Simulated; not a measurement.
```
CELL_PARAMETERS angstrom
      4.05029     0.00000     0.00000
      0.00000     6.67414     0.00000
      0.00000     0.00000    13.80795
ATOMIC_POSITIONS crystal
  Ga 0.00000 0.01030 0.00217
  P  0.00000 0.37842 0.00117
  Ga 0.50000 0.51030 0.07662
  P  0.50000 0.87842 0.07762
  Ga 0.50000 0.99673 0.24106
  As 0.50000 0.37350 0.24418
  Ga 0.00000 0.49898 0.32886
  As 0.00000 0.87349 0.32686
  Ga 0.00000 0.99930 0.49622
  As 0.00000 0.37328 0.49807
  Ga 0.50000 0.49930 0.58257
  As 0.50000 0.87328 0.58072
  Ga 0.50000 0.99898 0.74993
  As 0.50000 0.37349 0.75193
  Ga 0.00000 0.49673 0.83773
  As 0.00000 0.87350 0.83461
```

Computed with PBE (plane waves to 420 eV, PAW). Scalar-relativistic, without spin–orbit coupling; PBE gaps are too small against experiment. Its k-point mesh 8×5×3, Fermi–Dirac width 0.01 eV.

Question: This cell holds two materials in layers. Name them, and give its gap.

Answer: A (10-10) superlattice of 1 layers of GaP and 3 of GaAs (both in the wurtzite type), in-plane lattice that of GaAs; the cell holds Ga8P2As6 (GaP and GaAs held in this type, which need not be the stable form).
The strain of bulk GaP held on this lattice, in plane and along the normal is +4.34 %, then -1.96 % and the PBE gap of the superlattice over the mesh and listed points off it is 0.33 eV.
